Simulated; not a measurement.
Base system: TeO2 in the fluorite structure (space group Fm-3m, No. 225; a = 5.386 Å; a hypothetical phase, not in the database extracts checked).

Structures relaxed with PBE, PAW, 420 eV (no spin-orbit coupling).

Base:

Simulated powder pattern, Cu Kα1, λ = 1.54056 Å (kinematic, ideal powder, no thermal factors, no anomalous dispersion; the 8 strongest lines at most, above 2 %, up to 2θ = 90°):

```csv
2θ (°),I/Imax (%),hkl
28.68,100,(111)
33.24,27,(200)
47.72,56,(220)
56.63,43,(311)
69.79,8.3,(400)
77.13,17,(331)
79.52,11,(420)
88.96,17,(422)
```

Now apply this change: a fraction x = 0.5 of the O sites is given to F, ordered in a cell of 6 atoms (starting symmetry P4_2/mmc) and relaxed within this symmetry, which lets the cell lengths change but holds all atoms on their ideal sites.

Starting cell:

```
CELL_PARAMETERS angstrom
      0.00000    -2.83655    -2.83655
      0.00000    -2.83655     2.83655
     -5.67311     0.00000     0.00000
ATOMIC_POSITIONS crystal
  Te 0.00000 0.00000 0.00000
  Te 0.50000 0.50000 0.50000
  F  0.50000 0.00000 0.75000
  O  0.00000 0.50000 0.25000
  F  0.50000 0.00000 0.25000
  O  0.00000 0.50000 0.75000
```

**Question.** Where do the lines fall after the change?

**Answer.** 
Simulated powder pattern, Cu Kα1, λ = 1.54056 Å (kinematic, ideal powder, no thermal factors, no anomalous dispersion; the 8 strongest lines at most, above 2 %, up to 2θ = 90°):

```json
[
 {"2θ (°)": "27.40", "d (Å)": "3.252", "I/Imax (%)": "100", "hkl": "(101)"},
 {"2θ (°)": "32.32", "d (Å)": "2.768", "I/Imax (%)": "16", "hkl": "(110)"},
 {"2θ (°)": "45.08", "d (Å)": "2.009", "I/Imax (%)": "41", "hkl": "(112)"},
 {"2θ (°)": "46.35", "d (Å)": "1.957", "I/Imax (%)": "19", "hkl": "(200)"},
 {"2θ (°)": "52.43", "d (Å)": "1.744", "I/Imax (%)": "16", "hkl": "(103)"},
 {"2θ (°)": "54.69", "d (Å)": "1.677", "I/Imax (%)": "29", "hkl": "(211)"},
 {"2θ (°)": "72.55", "d (Å)": "1.302", "I/Imax (%)": "12", "hkl": "(213)"},
 {"2θ (°)": "85.04", "d (Å)": "1.140", "I/Imax (%)": "12", "hkl": "(312)"}
]
```

The indices refer to each structure's own conventional cell; one index is shown for lines that coincide. The space group is now P4_2/mmc (No. 131).

Each cell is one ordered arrangement of few atoms, which overstates ordering effects compared with a random alloy. No phonon test of stability was made. All final runs are without spin polarisation.
